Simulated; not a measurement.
Worked example: zone-centre phonon calculation of CdHClO (P6_3mc, 8 atoms in the cell).

Level of theory: LDA (PW92), default PAW files made with PBE (plane waves).

```
CELL_PARAMETERS angstrom
      3.75361     0.00000     0.00000
     -1.87681     3.25073     0.00000
      0.00000     0.00000    10.47164
ATOMIC_POSITIONS crystal
  Cd 0.66667 0.33333 0.49219
  Cd 0.33333 0.66667 0.99219
  H  0.00000 0.00000 0.31842
  H  0.00000 0.00000 0.81842
  Cl 0.66667 0.33333 0.15574
  Cl 0.33333 0.66667 0.65574
  O  0.00000 0.00000 0.41324
  O  0.00000 0.00000 0.91324
```

Reference input (self-consistent single point, DFT, LDA (PW92), plane waves, default PAW files made with PBE): basis.ecutwfc = 420 eV; kpoints.mp_grid.grid = 8 8 3; hamiltonian.xc = lda; hamiltonian.pseudopotentials = {kind: paw} (the program's default PAW files); scf.occupations.method = fixed. This run's input differs from it in these lines:

Input:
```diff
@@ -15,3 +15,3 @@
 basis:
-  ecutwfc: 420.0
+  ecutwfc: 355.0
 kpoints:
@@ -26,6 +26,6 @@
     method: fixed
-output:
-  forces: true
-  eigenvalues: true
-  stress: true
+phonons:
+  method: dfpt
+  dielectric: true
+  rigid_motions: translations
```

The program printed (abridged):

```
SCF iter   1: F=—  HF=-19468.967016 eV  |F-HF|=—  |Δ(HF+E_count)|=         —  Δρ=1.31e-2  dr2=1.91e-1  ethr=1.77e-3  ⟨swp⟩=5.0  Hψ=7717  notcnv=0  defer=342
all-band conjugate gradients solve this SCF's bands
preconditioner: auto → Resta (q_TF=auto, 2.456 Å⁻¹)
SCF iter   2: F=—  HF=-19468.915833 eV  |F-HF|=—  |Δ(HF+E_count)|=   5.12e-2  Δρ=4.86e-3  dr2=2.50e-2  ethr=2.81e-4  ⟨swp⟩=2.2  Hψ=4416  notcnv=0  defer=342
   [... lines left out ...]
SCF iter   7: F=—  HF=-19468.908163 eV  |F-HF|=—  |Δ(HF+E_count)|=   7.81e-6  Δρ=2.18e-5  dr2=5.36e-7  ethr=7.51e-9  ⟨swp⟩=2.5  Hψ=3479  notcnv=0  defer=198
SCF iter   8: F=—  HF=-19468.908163 eV  |F-HF|=—  |Δ(HF+E_count)|=   1.34e-7  Δρ=7.16e-6  dr2=5.19e-8  ethr=7.88e-10  ⟨swp⟩=2.0  Hψ=3678  notcnv=0  defer=198
SCF iter   9: F=—  HF=-19468.908163 eV  |F-HF|=—  |Δ(HF+E_count)|=   2.34e-9  Δρ=1.60e-6  dr2=2.87e-9  ethr=7.63e-11  ⟨swp⟩=2.0  Hψ=3465  notcnv=0  defer=198
SCF iter  10: F=-19468.908163 eV  HF=-19468.908163 eV  |F-HF|=1.09e-11  |Δ(HF+E_count)|=  6.18e-11  Δρ=2.17e-7  dr2=6.66e-11  ethr=1.00e-12  ⟨swp⟩=12.0  Hψ=16019  notcnv=0
SCF 1 converged in 10 iterations: F = -19468.908163 eV  dr2 = 6.66e-11
DFPT response loops at Γ: preconditioner auto → Resta (q_TF=auto, 2.456 Å⁻¹)  ε∞=5.3 (no band partly filled) …
── the response to a field inside a basis, on 8×8×4 k-points: an SCF that follows is theirs, and a resumed run solves both again ──
Crystal: 8 atoms, lattice volume = 127.775 Å³
Bands: 35, of which v1, the nominal top of the filled ones, is band 34 counted from 1 (33 counted from 0)
k-points: 40 of 256 (irreducible under 4 space group operations, time reversal used)
Initial density: handed on by an earlier stage of this run
   [... lines left out ...]
Free energy (F): -19468.908163 eV
Fermi energy:    4.141478 eV
   [... lines left out ...]
         14.07      2             0.0000
         58.95      1             0.0000
         70.88      1             2.7049
   [... 14 lines left out ...]
  optical modes at Γ + LO–TO along q̂ = [0.0000, 0.0000, 1.0000]:
      ω (cm⁻¹)  modes    IR ((D/Å)²/amu)
         14.07      2             0.0000
         58.95      1             0.0000
         70.88      2             5.4097
   [... 11 lines left out ...]
```

The run took 16 iterations in all, over two self-consistent calculations.

Summary of the result:
| Quantity | Result |
|---|---|
| Free energy E − TS (on the zero of these files) | -19468.9082 eV |
| Top of the valence band (on the code's own zero) | 4.14 eV |
| Gap on the k-point mesh | 2.11 eV |
| Zone-centre frequencies (cm⁻¹; negative means imaginary) | 0, 0, 0, 14, 14, 59, 71, 71, 72, 72, 156, 198, 215, 215, 215, 215, 316, 329, 752, 752, 755, 755, 3416, 3433 |
| ε∞ at this k-point mesh, which may be far from converged in small-gap cells (xx, yy, zz) | 3.90, 3.90, 3.47 |
| Born charges at this mesh (mean of the diagonal, e) | Cd 2.40, Cd 2.40, H 0.45, H 0.45, Cl -1.27, Cl -1.27, O -1.59, O -1.59 |

The starting cell comes from a database of computed structures (which also holds hypothetical and non-ambient phases and stackings), without a prior relaxation at this level. Forces of up to 0.46 eV/Å (at the reference input's cutoff) remain on the atoms, so the frequencies, the softest above all, may differ from those of the relaxed crystal. Its lattice was rescaled by up to half a per cent. The cutoff lies below the one recommended for these files. The frequencies listed for the zone centre hold no LO-TO term.

Cost on one core of a shared machine: roughly 6 min.
